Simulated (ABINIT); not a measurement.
```
InH
1.0
    3.43086     0.00000     0.00000
   -1.71543     2.97121     0.00000
    0.00000     0.00000     6.74451
In H
2 2
Direct
  0.33333   0.66667   0.34358
  0.66667   0.33333   0.84358
  0.33333   0.66667   0.03142
  0.66667   0.33333   0.53142
```

Level of theory: PBEsol, PAW (JTH v2.0 PBE PAW, files made for PBE) (plane waves; ABINIT).

The set-up and first iterations of an ABINIT log for InH (P6_3mc, 4 atoms in the cell):

```
 DATASET    1 : space group P6_3 m c (#186); Bravais hP (primitive hexag.)

 DATASET    2 : space group P6_3 m c (#186); Bravais hP (primitive hexag.)

 -outvars: echo values of preprocessed input variables --------
            acell      1.8897261329E+00  1.8897261329E+00  1.8897261329E+00 Bohr
             ecut      3.00000000E+01 Hartree
           getden1          0
           getden2          1
             iscf1         17
             iscf2         -2
              ixc     -116133
           jdtset        1    2
           kptopt1          1
           kptopt2         -7
         kptrlatt        8    0    0      0    8    0      0    0    4
          kptrlen1     5.09811072E+01
          kptrlen2     3.00000000E+01
            natom           4
            nband1         19
            nband2         23
           nbdbuf1          0
           nbdbuf2          2
           ndtset           2
           ndivsm1          0
   [... lines left out ...]
           useylm           1
             xred      3.3333333333E-01  6.6666666667E-01  3.4358000000E-01
                       6.6666666667E-01  3.3333333333E-01  8.4358000000E-01
                       3.3333333333E-01  6.6666666667E-01  3.1420000000E-02
                       6.6666666667E-01  3.3333333333E-01  5.3142000000E-01
            znucl       49.00000    1.00000

== DATASET  1 ==================================================================

 Real(R)+Recip(G) space primitive vectors, cartesian coordinates (Bohr,Bohr^-1):
 R(1)=  6.4833859 -0.0000000  0.0000000  G(1)=  0.1542404  0.0890507  0.0000000
 R(2)= -3.2416929  5.6147769  0.0000000  G(2)=  0.0000000  0.1781015  0.0000000
 R(3)=  0.0000000  0.0000000 12.7452768  G(3)=  0.0000000  0.0000000  0.0784604
 Unit cell volume ucvol=  4.6396332E+02 bohr^3
 Angles (23,13,12)=  9.00000000E+01  9.00000000E+01  1.20000000E+02 degrees

 Coarse grid specifications (used for wave-functions):

 getcut: wavevector=  0.0000  0.0000  0.0000  ngfft=  32  32  64
         ecut(hartree)=     30.000   => boxcut(ratio)=   2.00181

 Fine grid specifications (used for densities):

 getcut: wavevector=  0.0000  0.0000  0.0000  ngfft=  48  48  90
         ecut(hartree)=     60.000   => boxcut(ratio)=   2.02513

   1.45299329E+03                                ecore*ucvol(ha*bohr**3)

_setup2: Arith. and geom. avg. npw (full set) are    3641.176    3641.152
--- !BeginCycle
solver: {iscf: 17, nstep: 60, nline: 4, wfoptalg: 10, }
tolerances: {tolvrs: 1.00E-10, }
...

     iter   Etot(hartree)      deltaE(h)  residm     nres2
 ETOT  1  -117.10707588939    -1.171E+02 1.164E-01 7.217E+00
 ETOT  2  -117.17100156472    -6.393E-02 2.097E-02 1.756E+00
 ETOT  3  -117.17016989746     8.317E-04 2.215E-03 3.035E-01
 ETOT  4  -117.17000482310     1.651E-04 3.495E-03 7.189E-03
 ETOT  5  -117.17001761464    -1.279E-05 8.166E-04 1.838E-03
```

Will this run converge, and how will it end?

The self-consistent stage converges in 12 steps. The band-structure stage after it stops at its limit of 60 iterations, with a largest residual of 5.9E-12 against a threshold of 1E-12. The run still completes and gives bands, which narrowly miss the strict threshold that was set. The log goes on:

```
   [... 3 lines left out ...]
 ETOT  9  -117.17001679154    -5.795E-11 2.008E-05 2.228E-08
 ETOT 10  -117.17001679153     1.171E-11 2.033E-05 1.307E-09
 ETOT 11  -117.17001679153    -1.563E-12 1.022E-05 4.855E-10
 ETOT 12  -117.17001679153     7.674E-13 1.069E-05 1.516E-11
 At SCF step   12       nres2   =  1.52E-11 < tolvrs=  1.00E-10 =>converged.

 Cartesian components of stress tensor (hartree/bohr^3)
  sigma(1 1)=  1.07403302E-04  sigma(3 2)=  0.00000000E+00
  sigma(2 2)=  1.07403302E-04  sigma(3 1)=  0.00000000E+00
  sigma(3 3)=  1.18639030E-04  sigma(2 1)=  2.97310645E-14

 ----iterations are completed or convergence reached----

 reduced coordinates (array xred) for    4 atoms
       0.333333333333      0.666666666667      0.343580000000
       0.666666666667      0.333333333333      0.843580000000
       0.333333333333      0.666666666667      0.031420000000
       0.666666666667      0.333333333333      0.531420000000
 cartesian forces (eV/Angstrom) at end:
    1     -0.00000000000000     0.00000000000000    -0.03320495907219
    2     -0.00000000000000    -0.00000000000000    -0.03320495907219
    3      0.00000000000000     0.00000000000000     0.03320495907219
   [... lines left out ...]
 Fermi (or HOMO) energy (hartree) =   0.14804   Average Vxc (hartree)=  -0.35431
total_energy        : -1.17170014921888E+02
-Cartesian components of stress tensor (GPa)         [Pressure= -3.2701E+00 GPa]
 Unit cell volume ucvol=  4.6396332E+02 bohr^3
   [... lines left out ...]

 scprqt:  WARNING -
  nstep=   60 was not enough non-SCF iterations to converge;
  maximum residual=  5.915E-12 exceeds tolwfr=  1.000E-12

 ----iterations are completed or convergence reached----

 reduced coordinates (array xred) for    4 atoms
       0.333333333333      0.666666666667      0.343580000000
       0.666666666667      0.333333333333      0.843580000000
       0.333333333333      0.666666666667      0.031420000000
       0.666666666667      0.333333333333      0.531420000000

 Calculation completed.
```

The starting cell comes from a database of computed structures (which also holds hypothetical and non-ambient phases and stackings), without a prior relaxation at this level. The potentials were made for another functional than the one used.

The run was DFT, PBEsol, plane waves, PAW (JTH v2.0 PBE PAW, files made for PBE). Main settings of its input:

pseudos: [In.GGA_PBE-JTH.xml, H.GGA_PBE-JTH.xml]
ecut: 30 Ha
pawecutdg: 60 Ha
pawxcdev: 0
ixc: -116133
occopt: 7
tsmear: 0.136 eV
ngkpt: 8 8 4
nshiftk: 1
shiftk: 0 0 0
potentials: JTH v2.0 PBE PAW
nband: 19
